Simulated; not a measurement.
GaSe: pressure series

The parent structure is GaSe in the beta-GaS type structure (space group P6_3/mmc, No. 194; a = 3.754 Å, c = 16.118 Å; layered, stacked along the Cartesian z axis).

Cell and atoms are relaxed at each pressure.

Method: r2SCAN+rVV10, PAW, cutoff 500 eV, no SOC.

Only one of these has no band gap. Which?
(A) pressure −1 GPa
(B) pressure 9 GPa
(C) pressure 30 GPa

C, pressure 30 GPa. Computed: pressure −1 GPa: 1.60 eV; pressure 9 GPa: 0.75 eV; pressure 30 GPa: zero

The mesh was chosen for an insulator and is coarse for the gapless case. Load acts through the strain it causes; cell and atoms are relaxed under it. Stability against distortions was not tested. No other phases were tried under pressure. All final runs are without spin polarisation. A zero or small gap of GaSe under pressure 30 GPa can be the functional's error rather than a property of the material.
